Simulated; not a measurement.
Consider a 32-atom cell of (Al,Si)(P,Si) started in the zinc blende structure, site fractions Al 0.500, Si 0.500, P 0.500, Si 0.500, short-range order -0.33 among the nearest mixed sites of the first mixed sublattice (0 is random, a negative value favours unlike neighbours), space group P1 at the end. Its start:

```yaml
crystal:
  lattice:
    - [-5.59447, 5.49688, 5.49035]
    - [5.59304, -5.46534, 5.45738]
    - [5.59655, 5.46742, -5.45881]
  atoms:
    - { symbol: Si, position: [0.00143, 0.24625, 0.74742] }
    - { symbol: Si, position: [0.00192, 0.49948, 0.50331] }
    - { symbol: Si, position: [0.99722, 0.75057, 0.24748] }
    - { symbol: Al, position: [0.25065, 0.00092, 0.75634] }
    - { symbol: Si, position: [0.00297, 0.00100, 0.99872] }
    - { symbol: Al, position: [0.24670, 0.25038, 0.49510] }
    - { symbol: Al, position: [0.25300, 0.49897, 0.25309] }
    - { symbol: Si, position: [0.49641, 0.75077, 0.74796] }
    - { symbol: Al, position: [0.24490, 0.74959, 0.99562] }
    - { symbol: Si, position: [0.49731, 0.99569, 0.49879] }
    - { symbol: Si, position: [0.49910, 0.25060, 0.24991] }
    - { symbol: Al, position: [0.75408, 0.50528, 0.75507] }
    - { symbol: Si, position: [0.50328, 0.50100, 0.00372] }
    - { symbol: Al, position: [0.75013, 0.75556, 0.50098] }
    - { symbol: Al, position: [0.75517, 0.00026, 0.25301] }
    - { symbol: Al, position: [0.74613, 0.25075, 0.00001] }
    - { symbol: Si, position: [0.25075, 0.49033, 0.99087] }
    - { symbol: P, position: [0.24836, 0.74267, 0.74206] }
    - { symbol: Si, position: [0.24785, 0.99068, 0.49243] }
    - { symbol: P, position: [0.49707, 0.25726, 0.00873] }
    - { symbol: P, position: [0.24981, 0.24045, 0.23859] }
    - { symbol: Si, position: [0.49919, 0.50939, 0.75841] }
    - { symbol: P, position: [0.50022, 0.75601, 0.50737] }
    - { symbol: Si, position: [0.75049, 0.99126, 0.99019] }
    - { symbol: Si, position: [0.49960, 0.00625, 0.25740] }
    - { symbol: Si, position: [0.74952, 0.23906, 0.73926] }
    - { symbol: Si, position: [0.75110, 0.49471, 0.49289] }
    - { symbol: P, position: [0.00148, 0.76211, 0.00846] }
    - { symbol: P, position: [0.75080, 0.74292, 0.24406] }
    - { symbol: P, position: [0.00159, 0.00494, 0.75543] }
    - { symbol: P, position: [0.00151, 0.25627, 0.50778] }
    - { symbol: Si, position: [0.00026, 0.50863, 0.25952] }
```

The mixing enthalpy is taken against the end members in the zinc blende type, relaxed in the same cell and mesh.

Values marked by level come from PBE (plane waves to 420 eV, PAW); HSE06 (plane waves to 420 eV, PAW). Geometries and values that name no level are of the first. No spin–orbit coupling; PBE gaps are too small against experiment. Its k-point mesh 3×3×3, Fermi–Dirac width 0.01 eV. HSE06 ran on meshes of its own (2×2×2); its edges and gaps are taken over the mesh and over extra points off it, mostly where PBE has its edges.

```tsv
end member	weight	volume per atom (Å³)	PBE gap (eV)
AlP	0.500	20.91	1.63
Si	0.500	20.46	0.61
```

### Question
Predict the alloy's volume, bond lengths, mixing enthalpy and gap.

### Answer
The volume per atom is 20.89 Å³. The P–Si bonds (within 1.22 times the sum of covalent radii) is 2.356 Å on average, from 2.339 to 2.378 (16). The Si–Si bonds (within 1.22 times the sum of covalent radii) is 2.361 Å on average, from 2.341 to 2.376 (16). The Al–P bonds (within 1.22 times the sum of covalent radii) is 2.413 Å on average, from 2.389 to 2.428 (16), the Al–Si bonds (within 1.22 times the sum of covalent radii) is 2.413 Å on average, from 2.397 to 2.440 (16) and the mixing enthalpy per site of the first mixed sublattice is 408 meV. The departure of the mean lattice parameter from Vegard's line is +0.3 % and the PBE gap over the mesh and listed points off it is 0.11 eV. The HSE06 gap (2×2×2 mesh) is 0.66 eV.
